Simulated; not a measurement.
A calculation on Hf2Si (I4/mcm, No. 140, 6 atoms in the cell; start mp-9938) returned lattice constant a 6.517 Å, lattice parameter c 5.145 Å, cohesive energy 7.01 eV/atom.

Task: Which level of theory produced these numbers?
(A) r²SCAN
(B) PBE
(C) PBE-D3(BJ)
(D) LDA

Result: C, PBE-D3(BJ)

The others give: LDA 6.447 Å, 5.107 Å, 7.57 eV/atom; r²SCAN 6.559 Å, 5.170 Å, 6.58 eV/atom; PBE 6.581 Å, 5.197 Å, 6.53 eV/atom.

Unless a cell is named, each level is at its own relaxed cell (LDA 17.69, PBE 18.76, PBE-D3(BJ) 18.21, r²SCAN 18.53 Å³/atom).

Caveats: the relaxation could not lower the start's symmetry, so the cell can be a saddle point above a distorted one (LDA, r²SCAN, PBE, PBE-D3(BJ)). The program's density-functional and Hartree–Fock values are scalar-relativistic unless marked +SOC, with PAW data made under PBE.

A start named mp-… is a Materials Project structure, which need not be a measured phase.
